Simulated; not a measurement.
# PbSe, response to strain

Take PbSe in the rock salt structure (space group Fm-3m, No. 225; a = 6.2178 Å) as the base. Axes: x, y, z lie along the cube axes.

Strains are applied to the cell and any free atomic positions relax; under biaxial strain the out-of-plane vector relaxes too.

Level of theory: PBE, no SOC.

```tsv
biaxial strain, plane normal [111], relaxed out of plane (%)	out-of-plane strain (%)
0	0.00
0.42	?
0.83	-0.86
1.25	-1.27
1.67	-1.70
2.08	-2.12
2.5	-2.55
```

Question: Fit ε⊥ = −νε + γε² (strains in %) to the rows shown and predict the withheld row.

Answer: Least squares on the printed values gives ν = 1.02 (the biaxial Poisson response) and γ = 0.002 (largest residual 0.01 %); this predicts -0.43 %, and the run gives -0.44 %, in agreement.

Whether these cells are dynamically stable was not tested.
